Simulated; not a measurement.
Consider Hf in the hcp (Mg type) structure (space group P6_3/mmc, No. 194; a = 3.117 Å, c = 4.950 Å; relaxed with 0.1 eV smearing). Axes: x lies along a and z along c of the hexagonal cell.

Calculations: LDA, no spin-orbit coupling.

Strains are applied to the cell and any free atomic positions relax; under biaxial strain the out-of-plane vector relaxes too.

One change was made to it. Results:

| quantity | base | after |
|---|---|---|
| pressure (mean of the normal stresses, compression positive) | 0.0 GPa | 4.4 GPa |
| shortest interatomic distance | 306.0 pm | 302.4 pm |

**Question.** What was done to the base?
A. biaxial strain +2.50 %, plane normal [001], relaxed out of plane
B. biaxial strain +0.50 %, plane normal [001], relaxed out of plane
C. biaxial strain −3.00 %, plane normal [001], relaxed out of plane
D. biaxial strain −2.50 %, plane normal [001], relaxed out of plane
E. biaxial strain −0.50 %, plane normal [001], relaxed out of plane

**Answer.** C, biaxial strain −3.00 %, plane normal [001], relaxed out of plane. For comparison, the pressure in the other runs: biaxial strain +0.50 %, plane normal [001], relaxed out of plane gives -0.7 GPa; biaxial strain −0.50 %, plane normal [001], relaxed out of plane gives 0.7 GPa; biaxial strain −2.50 %, plane normal [001], relaxed out of plane gives 3.6 GPa; biaxial strain +2.50 %, plane normal [001], relaxed out of plane gives -3.3 GPa.

Whether these cells are dynamically stable was not tested. All final runs are without spin polarisation.
